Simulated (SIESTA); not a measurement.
# Relaxation of the atoms of InCuS2 (I-42d, 8 atoms in the cell) at several settings

```
InCuS2
1.0
   -2.77869     2.77869     5.60036
    2.77869    -2.77869     5.60036
    2.77869     2.77869    -5.60036
In Cu S
2 2 4
Cartesian
  0.00000   0.00000   5.60036
  2.77869   0.00000   2.80018
  0.00000   2.77869   2.80018
  0.00000   0.00000   0.00000
  1.54940   1.38935   7.00045
  4.16804   1.22929  -1.40009
  1.22929   1.38935   1.40009
 -1.38935   1.54940   4.20027
```

Base: GGA PBE, numerical atomic orbitals DZP, PseudoDojo PBE standard norm-conserving potentials (rewritten from UPF to PSML) (SIESTA). Its settings: XC.functional = GGA; XC.authors = PBE; potentials = PseudoDojo PBE standard; PAO.BasisSize = DZP; PAO.EnergyShift = 0.01 Ry; MeshCutoff = 300 Ry; kgrid.MonkhorstPack = 6 6 6 shifted by 0.5 0.5 0.5; OccupationFunction = MP; OccupationMPOrder = 1; ElectronicTemperature = 0.1 eV; MaxSCFIterations = 150; SCF.Mixer.Method = Pulay; SCF.Mixer.Weight = 0.25; SCF.Mixer.History = 8; SCF.DM.Tolerance = 1.0E-04. Starting volume 21.62 Å³ per atom.

Each line gives the change from the base single point and the result:

- atoms moved at random; MD.TypeOfRun: default → CG; MD.Steps: default → 40; MD.MaxForceTol: default → 0.005 eV/Ang: pressure 0.51 GPa; largest force (vector length) 0.005 eV/Å; relaxation steps 23; free energy against the base single point -0.4 meV/atom.
- MD.TypeOfRun: default → CG; MD.Steps: default → 40; MD.MaxForceTol: default → 0.02 eV/Ang: pressure 0.51 GPa; largest force (vector length) 0.014 eV/Å; relaxation steps 3; free energy against the base single point -0.4 meV/atom.
- atoms moved at random; SCF.DM.Tolerance: 1.0E-04 → default; SCF.DM.Converge: default → false; SCF.H.Converge: default → false; SCF.FreeE.Converge: default → true; SCF.FreeE.Tolerance: default → 1.0E-03 eV; MD.TypeOfRun: default → CG; MD.Steps: default → 40; MD.MaxForceTol: default → 0.03 eV/Ang: pressure 0.51 GPa; largest force (vector length) 0.031 eV/Å; relaxation steps 8; free energy against the base single point -0.4 meV/atom.

The starting cell comes from a database of computed structures (which also holds hypothetical and non-ambient phases and stackings), without a prior relaxation at this level. Its lattice was rescaled by a random factor within 2.5 % of one. Values carry the incompleteness of an atom-centred basis.
